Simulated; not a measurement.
A 33-atom cell of Cl interstitial in fcc Cu, charge 0, off equilibrium (a step of a relaxation). Computed with PBE, PAW (plane waves to 420 eV). 6×6×6 shifted k-points, no spin polarisation. The relaxation began from host sites. No random moves were made, so the site's symmetry is held. Other starts of this defect can end lower.

```
33
Lattice="7.260 0.000 0.000 0.000 7.260 0.000 0.000 0.000 7.260" Properties=species:S:1:pos:R:3 pbc="T T T"
Cu    -0.016    -0.016    -0.016
Cu    -0.130     1.815     1.815
Cu     1.815    -0.130     1.815
Cu     1.815     1.815    -0.130
Cu    -0.016    -0.016     3.646
Cu    -0.021     1.815     5.445
Cu     1.815    -0.021     5.445
Cu     1.815     1.815     3.760
Cu    -0.016     3.646    -0.016
Cu    -0.021     5.445     1.815
Cu     1.815     3.760     1.815
Cu     1.815     5.445    -0.021
Cu    -0.016     3.646     3.646
Cu    -0.006     5.445     5.445
Cu     1.815     3.651     5.445
Cu     1.815     5.445     3.651
Cu     3.646    -0.016    -0.016
Cu     3.760     1.815     1.815
Cu     5.445    -0.021     1.815
Cu     5.445     1.815    -0.021
Cu     3.646    -0.016     3.646
Cu     3.651     1.815     5.445
Cu     5.445    -0.006     5.445
Cu     5.445     1.815     3.651
Cu     3.646     3.646    -0.016
Cu     3.651     5.445     1.815
Cu     5.445     3.651     1.815
Cu     5.445     5.445    -0.006
Cu     3.646     3.646     3.646
Cu     3.636     5.445     5.445
Cu     5.445     3.636     5.445
Cu     5.445     5.445     3.636
Cl     1.815     1.815     1.815
```

Task: Which atoms (counted from 1) feel the largest forces, and how much energy is released by the end of this relaxation?

Result: 
```tsv
atom	Fx	Fy	Fz	size (eV/Å)
Cu2	-4.16	0.00	0.00	4.16
Cu3	0.00	-4.16	0.00	4.16
Cu4	0.00	0.00	-4.16	4.16
Cu8	0.00	0.00	4.16	4.16
Cu11	0.00	4.16	0.00	4.16
Cu18	4.16	0.00	0.00	4.16
```
Relaxation lowers the energy by 2.75 eV.
